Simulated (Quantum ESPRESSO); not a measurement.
**Input and output of a self-consistent single point for HfAu9 (C2/m, 10 atoms in the cell) (Quantum ESPRESSO)**

Method of the run: PBEsol, GBRV 1.5 ultrasoft (PBESOL) pseudopotentials (plane waves; Quantum ESPRESSO).

Input:

```fortran
&control
   calculation = 'scf'
   prefix = 'run'
   outdir = './out'
   pseudo_dir = './'
   tprnfor = .true.
   tstress = .true.
/
&system
   ibrav = 0
   nat = 10
   ntyp = 2
   ecutwfc = 40
   ecutrho = 320
   occupations = 'smearing'
   smearing = 'cold'
   degauss = 0.0147
/
&electrons
   conv_thr = 1e-10
/
ATOMIC_SPECIES
Hf   178.4900  hf_pbesol_v1.uspp.F.UPF
Au   196.9666  au_pbesol_v1.uspp.F.UPF
CELL_PARAMETERS bohr
   8.54337811    -3.76666447     0.00000000
   8.54337811     3.76666447     0.00000000
  -0.62301247     0.00000000    17.33417806
ATOMIC_POSITIONS angstrom
Hf    4.35611900    0.00000000    4.58642600
Au    0.00000000    0.00000000    0.00000000
Au    2.40041623    0.00000000    8.26767496
Au    6.31182177    0.00000000    0.90517704
Au    7.07561234    0.00000000    3.69711800
Au    1.63662566    0.00000000    5.47573400
Au    5.16293238    0.00000000    7.31342317
Au    3.54930562    0.00000000    1.85942883
Au    0.72921611    0.00000000    2.77276970
Au    7.98302189    0.00000000    6.40008230
K_POINTS automatic
8 8 3  0 0 0
```

Output (repeated stretches shortened):

```
     Message from routine setup:
     using ibrav=0 with symmetry is DISCOURAGED, use correct ibrav instead
     G-vector sticks info
     --------------------
     sticks:   dense  smooth     PW     G-vecs:    dense   smooth      PW
     Sum        1641     821    259               107963    38133    6687

     bravais-lattice index     =            0
     lattice parameter (alat)  =       9.3369  a.u.
     unit-cell volume          =    1115.6290 (a.u.)^3
     number of atoms/cell      =           10
     number of atomic types    =            2
     number of electrons       =       111.00
     number of Kohn-Sham states=           67
     kinetic-energy cutoff     =      40.0000  Ry
     charge density cutoff     =     320.0000  Ry
     scf convergence threshold =      1.0E-10
     mixing beta               =       0.7000
     number of iterations used =            8  plain     mixing
     Exchange-correlation= SLA  PW   PSX  PSC
                           (   1   4  10   8   0   0   0)

     crystal axes: (cart. coord. in units of alat)
               a(1) = (   0.915016  -0.403418   0.000000 )
               a(2) = (   0.915016   0.403418   0.000000 )
               a(3) = (  -0.066726   0.000000   1.856531 )

     reciprocal axes: (cart. coord. in units 2 pi/alat)
               b(1) = (  0.546439 -1.239408  0.019640 )
               b(2) = (  0.546439  1.239408  0.019640 )
               b(3) = ( -0.000000  0.000000  0.538639 )

     ./hf_pbesol_v1.uspp.F.UPF
     Pseudo is Ultrasoft + core correction, Zval = 12.0
     Using radial grid of  921 points,  8 beta functions with:
     Q(r) pseudized with  6 coefficients,  rinner =    1.200   1.200   1.200
                                                       1.200   1.200   1.200
                                                       1.200

     ./au_pbesol_v1.uspp.F.UPF
     Pseudo is Ultrasoft + core correction, Zval = 11.0
   [... lines left out ...]
         4        Au     tau(   4) = (   1.2774751   0.0000000   0.1832024  )
         5        Au     tau(   5) = (   1.4320618   0.0000000   0.7482747  )
         6        Au     tau(   6) = (   0.3312433   0.0000000   1.1082560  )
         7        Au     tau(   7) = (   1.0449468   0.0000000   1.4801933  )
         8        Au     tau(   8) = (   0.7183583   0.0000000   0.3763373  )
         9        Au     tau(   9) = (   0.1475890   0.0000000   0.5611921  )
        10        Au     tau(  10) = (   1.6157161   0.0000000   1.2953385  )

     number of k points=    57  Marzari-Vanderbilt smearing, width (Ry)=  0.0147
                       cart. coord. in units 2pi/alat
        k(    1) = (   0.0000000   0.0000000   0.0000000), wk =   0.0104167
        k(    2) = (   0.0000000   0.0000000   0.1795464), wk =   0.0208333
        k(    3) = (   0.0683048   0.1549260   0.0024550), wk =   0.0416667
   [... 54 lines left out ...]

     Dense  grid:   107963 G-vectors     FFT dimensions: (  54,  54, 100)

     Smooth grid:    38133 G-vectors     FFT dimensions: (  40,  40,  72)

     Initial potential from superposition of free atoms

     starting charge     108.9990, renormalised to     111.0000

     negative rho (up, down):  1.095E-01 0.000E+00
     Self-consistent Calculation

     iteration #  1     ecut=    40.00 Ry     beta= 0.70
     Davidson diagonalization with overlap
     ethr =  1.00E-02,  avg # of iterations =  3.2

     negative rho (up, down):  9.426E-02 0.000E+00

     total energy              =   -1079.34774698 Ry
     estimated scf accuracy    <     133.99196657 Ry

     iteration #  2     ecut=    40.00 Ry     beta= 0.70
     Davidson diagonalization with overlap
     c_bands:  1 eigenvalues not converged
     c_bands:  1 eigenvalues not converged
     c_bands:  1 eigenvalues not converged
     c_bands:  1 eigenvalues not converged
     c_bands:  1 eigenvalues not converged
     c_bands:  1 eigenvalues not converged
     c_bands:  1 eigenvalues not converged
     c_bands:  1 eigenvalues not converged
     c_bands:  3 eigenvalues not converged
     ethr =  1.00E-02,  avg # of iterations = 19.1

     negative rho (up, down):  8.251E-02 0.000E+00

     total energy              =   -1077.27000951 Ry
     estimated scf accuracy    <    2626.82306932 Ry

     iteration #  3     ecut=    40.00 Ry     beta= 0.70
     Davidson diagonalization with overlap
     ethr =  1.00E-02,  avg # of iterations = 10.7

     negative rho (up, down):  8.546E-02 0.000E+00

     total energy              =   -1184.72825162 Ry
     estimated scf accuracy    <     153.81526254 Ry

   [... 21 blocks of this kind left out ...]

     iteration # 25     ecut=    40.00 Ry     beta= 0.70
     Davidson diagonalization with overlap
     ethr =  1.54E-12,  avg # of iterations =  4.2

     negative rho (up, down):  1.137E-01 0.000E+00

     total energy              =   -1191.42883559 Ry
     estimated scf accuracy    <          7.3E-10 Ry

     iteration # 26     ecut=    40.00 Ry     beta= 0.70
     Davidson diagonalization with overlap
     ethr =  6.57E-13,  avg # of iterations =  2.0

     negative rho (up, down):  1.137E-01 0.000E+00
     End of self-consistent calculation

          k = 0.0000 0.0000 0.0000 (  4777 PWs)   bands (ev):

   -45.8290 -14.5408 -14.5204 -14.4745   6.4520   8.4985   8.6315   9.2748
     9.6169  10.0865  10.3396  10.4092  10.4653  10.5229  10.5558  10.6362
    10.7089  10.7824  10.8250  10.8865  10.8941  10.9068  11.2324  11.2938
    11.3973  11.5780  11.6084  11.6611  11.8963  11.9286  12.0644  12.2609
    12.4653  12.5518  12.6434  12.8193  13.0318  13.0485  13.1020  13.2138
    13.3717  13.4859  13.4958  13.7304  14.0265  14.1674  14.2557  14.3347
    14.3560  14.5259  14.6658  15.1022  15.9929  17.3514  17.8412  17.9077
    18.2550  18.4705  18.5107  19.3162  19.5611  19.6477  20.8613  22.1498
    23.1026  23.7596  23.9114

          k = 0.0000 0.0000 0.1795 (  4788 PWs)   bands (ev):

   -45.8290 -14.5408 -14.5204 -14.4745   6.7118   7.4812   9.4041   9.6876
     9.7472   9.8595  10.1323  10.2060  10.3461  10.4610  10.4676  10.5820
    10.6526  10.7717  10.9283  10.9762  11.0179  11.0314  11.2529  11.2872
    11.4667  11.5170  11.5438  11.8090  11.8390  12.0407  12.2162  12.2273
    12.4195  12.6184  12.7513  12.8107  12.9680  13.1251  13.1709  13.2954
    13.3416  13.4441  13.5055  13.6772  13.8361  14.0088  14.1592  14.3039
    14.4864  14.6396  14.7897  15.1326  15.5842  16.5190  17.8413  18.2825
    18.3017  18.4915  18.8070  18.9844  19.3057  20.4301  21.5542  21.9047
    23.3533  23.4243  23.7404

   [... 55 blocks of this kind left out ...]

     the Fermi energy is    16.8775 ev

!    total energy              =   -1191.42883559 Ry
     estimated scf accuracy    <          6.3E-11 Ry
     smearing contrib. (-TS)   =       0.00042782 Ry
     internal energy E=F+TS    =   -1191.42926341 Ry

     The total energy is F=E-TS. E is the sum of the following terms:
     one-electron contribution =      97.18237189 Ry
     hartree contribution      =      83.67126155 Ry
     xc contribution           =    -633.47279308 Ry
     ewald contribution        =    -738.81010377 Ry

     convergence has been achieved in  26 iterations

     negative rho (up, down):  1.137E-01 0.000E+00

     Forces acting on atoms (cartesian axes, Ry/au):

     atom    1 type  1   force =     0.00000000    0.00000000    0.00000000
     atom    2 type  2   force =     0.00000000    0.00000000    0.00000000
     atom    3 type  2   force =     0.00132618    0.00000000   -0.00313380
     atom    4 type  2   force =    -0.00132618    0.00000000    0.00313380
     atom    5 type  2   force =    -0.00172243    0.00000000   -0.00402612
     atom    6 type  2   force =     0.00172243    0.00000000    0.00402612
     atom    7 type  2   force =     0.00507162    0.00000000    0.00464982
     atom    8 type  2   force =    -0.00507162    0.00000000   -0.00464982
     atom    9 type  2   force =     0.00711153    0.00000000   -0.00715405
     atom   10 type  2   force =    -0.00711153    0.00000000    0.00715405

     Total force =     0.018966     Total SCF correction =     0.000042

     negative rho (up, down):  1.137E-01 0.000E+00
          total   stress  (Ry/bohr**3)                   (kbar)     P=       80.08
   0.00054218   0.00000000   0.00003752           79.76        0.00        5.52
  -0.00000000   0.00058098  -0.00000000           -0.00       85.46       -0.00
   0.00003752   0.00000000   0.00051001            5.52        0.00       75.02

   JOB DONE.
```

The run converged in 26 iterations.

The starting cell comes from a database of computed structures (which also holds hypothetical and non-ambient phases and stackings), without a prior relaxation at this level. Its lattice was rescaled by a random factor within 2.5 % of one. Spin-orbit coupling is off. With a pressure of about 8 GPa the cell is away from its equilibrium volume at this level.

Cost on one core of a shared machine: roughly 30 min.
